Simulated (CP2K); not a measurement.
CP2K 2026.2, DFT, PBE, Gaussian and plane waves, DZVP-MOLOPT bases, GTH-PBE potentials: KYTe2 (from the phase in space group 166, mp-16763), 4 atoms. Basis and mesh were picked for this test and aren't claimed converged.

```json
{
  "cell": "8.57, 8.57, 8.57 Å; 30.4, 30.4, 30.4°",
  "task": "scf",
  "basis": "K=DZVP-MOLOPT-SR-GTH-q9 Y=DZVP-MOLOPT-SR-GTH-q11 Te=DZVP-MOLOPT-SR-GTH-q6",
  "GLOBAL/RUN_TYPE": "ENERGY_FORCE",
  "GLOBAL/PRINT_LEVEL": "LOW",
  "QS/METHOD": "GPW",
  "QS/EPS_DEFAULT": "1e-12",
  "MGRID/CUTOFF": "400 Ry",
  "MGRID/REL_CUTOFF": "50 Ry",
  "SCF/SCF_GUESS": "ATOMIC",
  "SCF/EPS_SCF": "1e-06",
  "SCF/MAX_SCF": "150",
  "SCF/DIAGONALIZATION/ALGORITHM": "STANDARD",
  "SCF/ADDED_MOS": "6",
  "SCF/SMEAR/METHOD": "FERMI_DIRAC",
  "SCF/SMEAR/ELECTRONIC_TEMPERATURE": "[K] 300",
  "KPOINTS/SCHEME": "MONKHORST-PACK 6 6 6",
  "KPOINTS/GAMMA_CENTERED": "T",
  "GLOBAL/PREFERRED_DIAG_LIBRARY": "ELPA (default)",
  "MGRID/NGRIDS": "4 (default)",
  "basis_functions": "66"
}
```

Settings of this run: SCF/MIXING/METHOD = KERKER_MIXING, SCF/MIXING/ALPHA = 0.4, SCF/MIXING/NBUFFER = 8, SCF/MIXING/BETA = 0.5, SCF/MIXING/NMIXING = 2; 2 ranks.

```tsv
step	method	convergence	change of energy (Ha)
1	NoMix/Diag.	1.62466534	-8.33E+01
2	Kerker/Diag.	0.07505833	2.29E-01
3	Kerker/Diag.	0.02304691	6.93E-04
4	Kerker/Diag.	0.00912493	-2.01E-02
5	Kerker/Diag.	0.00452527	-1.52E-02
6	Kerker/Diag.	0.00247848	-8.35E-03
7	Kerker/Diag.	0.00163683	-4.27E-03
8	Kerker/Diag.	0.00107235	-2.15E-03
9	Kerker/Diag.	0.00072634	-1.07E-03
10	Kerker/Diag.	0.00049522	-5.37E-04
11	Kerker/Diag.	0.00033813	-2.70E-04
12	Kerker/Diag.	0.00023115	-1.38E-04
13	Kerker/Diag.	0.00015820	-7.12E-05
14	Kerker/Diag.	0.00010839	-3.78E-05
15	Kerker/Diag.	0.00007434	-2.08E-05
16	Kerker/Diag.	0.00005104	-1.19E-05
17	Kerker/Diag.	0.00003507	-7.11E-06
18	Kerker/Diag.	0.00002413	-4.45E-06
19	Kerker/Diag.	0.00001661	-2.89E-06
20	Kerker/Diag.	0.00001145	-1.94E-06
21	Kerker/Diag.	0.00000790	-1.33E-06
22	Kerker/Diag.	0.00000545	-9.26E-07
23	Kerker/Diag.	0.00000377	-6.51E-07
24	Kerker/Diag.	0.00000261	-4.61E-07
25	Kerker/Diag.	0.00000180	-3.26E-07
26	Kerker/Diag.	0.00000125	-2.31E-07
27	Kerker/Diag.	0.00000087	-1.64E-07
```

It converged after 27 SCF steps.

Question: The cycle is slow. Which setting should be changed?

Answer: One answer among several that fit: SCF/MIXING/METHOD = BROYDEN_MIXING (12 SCF steps), all else kept. The first change moves the result by: energy under 0.001 meV/atom, forces (largest component) 0.0049 meV/Å. Counts are of single runs.
